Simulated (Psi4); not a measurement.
Psi4 1.11, TPSS/def2-svp: B(OMe)2(NMe2) (COB(OC)N(C)C), 20 atoms. The geometry is a generated start, not checked to be a minimum at this level.

```yaml
task: energy
method: tpss
basis: def2-svp
memory: 3 GB
maxiter: 100
keys_of_the_molecule_block: symmetry c1
scf_type: df (default)
guess: auto, which took SAD (default)
scf_initial_accelerator: adiis (default)
e_convergence: 1e-06 (default)
d_convergence: 1e-06 (default)
dft_radial_points: 75 (default)
dft_spherical_points: 302 (default)
basis_functions: 172
grid_points: 422195
```

```xyz
20

B      0.1446     0.2088    -0.5040
O      0.5628     1.2289    -1.2858
C      0.8868     1.0804    -2.6515
H      0.4852     1.9428    -3.1839
H      1.9739     1.0644    -2.7591
H      0.4687     0.1605    -3.0580
O     -0.0231    -1.0213    -1.0734
C     -0.4629    -2.1582    -0.3756
H     -0.6466    -1.9345     0.6759
H     -1.3861    -2.5159    -0.8364
H      0.3011    -2.9355    -0.4538
N     -0.0923     0.4957     0.9094
C      0.8885     0.1958     1.9208
C     -1.3813     0.8769     1.4227
H      1.0274     1.0583     2.5846
H      0.5920    -0.6629     2.5439
H      1.8395    -0.0331     1.4458
H     -1.8699     0.0529     1.9686
H     -1.2831     1.7238     2.1124
H     -2.0251     1.1724     0.5975
```

One run each on 2 threads. Values of diis_max_vecs tried: 3, 6, 10 (default), 20.

Task: Which value of diis_max_vecs needs the fewest SCF iterations, and what happens away from it?

Result: Fewest SCF iterations, within one of each other: 6 with 10, 10 (default) with 10, 20 with 10. The count rises to 19 at 3. All converge to one solution.

```csv
diis_max_vecs,SCF iterations,end
3,19,same solution
6,10,same solution
10 (default),10,same solution
20,10,same solution
```
